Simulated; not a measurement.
Take GeO₂ in the rutile structure (space group P4_2/mnm, No. 136; a = 4.4875 Å, c = 2.9050 Å) as the base. Axes: x, y, z lie along a, b, c of the conventional cell.

(Cell as relaxed with PBE.)

Levels (PAW): PBE (420 eV, no spin-orbit coupling); r2SCAN (500 eV, no SOC).

Each level relaxes its own structure.

| base | PBE | r2SCAN |
|---|---|---|
| volume per atom | 9.75 Å³ | 9.31 Å³ |
| lattice parameter a | 4.488 Å | 4.411 Å |
| band gap | 1.23 eV | 2.51 eV |

Perturbation: the cell is compressed by 2.95 % along z with no lateral relaxation, atoms relaxed at fixed cell.

```json
[
 {"quantity": "shift of the gap caused by the change", "PBE": "+0.54 eV", "r2SCAN": "+0.56 eV"},
 {"quantity": "energy relative to the base (free energy F)", "PBE": "+14 meV/atom", "r2SCAN": "+16 meV/atom"},
 {"quantity": "electron mass", "PBE": "0.22 mₑ along z, 0.27 mₑ across (at Γ)", "r2SCAN": "0.26 mₑ along z, 0.33 mₑ across (at Γ)"},
 {"quantity": "valence-band top at Γ (three highest levels, from the VBM)", "PBE": "0.00, -0.85, -0.85 eV", "r2SCAN": "0.00, -0.89, -0.89 eV"}
]
```

PBE's shift of the gap caused by the change lies 0.029 eV below r2SCAN's; PBE's energy relative to the base lies 1.6 meV/atom below r2SCAN's. Neither level is exact; r2SCAN is the comparison here, not a measurement.

The cells carry an imposed strain or load. Masses are band curvatures over ±0.01 Å⁻¹ around the edge. Whether these cells are dynamically stable was not tested.
